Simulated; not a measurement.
Structures of equal composition on the (111) surface of fcc Rh: a layer of Cr in place of the second plane; a layer of Cr in place of the third plane. The slabs share one bottom face, and each structure is named by its start. These are constructed structures in small cells; real faces may alloy, dewet or reconstruct in larger ones, and not all known structures of the face are among them. Slabs of about 11 Å, Fermi-Dirac smearing of 0.1 eV. Bottom of the slabs: a bare face, its two planes held. Relaxed from the named starts with such symmetry as they have, on meshes of like density; energies extrapolated to zero smearing; spin only where a row says so; no spin-orbit coupling, no U. Brackets mark spin-polarised runs, whose order is one that fits the cell.

Level of theory: PBE (plane waves to 420 eV, PAW).

**Question.** Put the candidates in order of energy per 1x1 cell, lowest first, for PBE.

**Answer.** a layer of Cr in place of the second plane (0.000 eV [spin start, no net moment]), a layer of Cr in place of the third plane (0.405 eV [spin start, no net moment])
